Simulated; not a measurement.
Start from SnO in the litharge type structure (space group P4/nmm, No. 129; a = 3.793 Å, c = 4.764 Å; layered, stacked along the Cartesian z axis).

Method: Kohn–Sham DFT with the r2SCAN+rVV10 functional, run with PAW and 500 eV plane waves, no spin-orbit coupling, earlier PAW set.

Base values:

The density is 6.53 g/cm³ and the gap character comes out as absent. The band gap comes out as zero.

Perturbation: Se takes the place of O on all its sites, then cell and atoms are relaxed.

Tabulated Pauling electronegativity and covalent radius: O 3.44, 0.66 Å; Se 2.55, 1.20 Å.

**Question.** How does this affect the density, gap character and band gap?

**Answer.** The density shrinks by 0.633 g/cm³ to 5.89 g/cm³; the gap character goes from absent to indirect, k = (0, 0.286, 3/8) in the run's primitive reciprocal basis → k = (0.143, 0.143, 3/8) in the run's primitive reciprocal basis; the band gap goes from zero to 0.27 eV, as read on a 7 × 7 × 8 k-mesh.

Whether these cells are dynamically stable was not tested. For SnSe in this form, whether it has been made was not checked. All final runs are without spin polarisation. SnSe changed shape or symmetry markedly on relaxing and may have left the parent's structure type. The band edges of SnSe may lie between the mesh points, so its true gap at this level can be markedly smaller. Real SnO is a semiconductor, so its zero gap here is a miss of this level of theory; the small gap of SnSe can change with the level too.
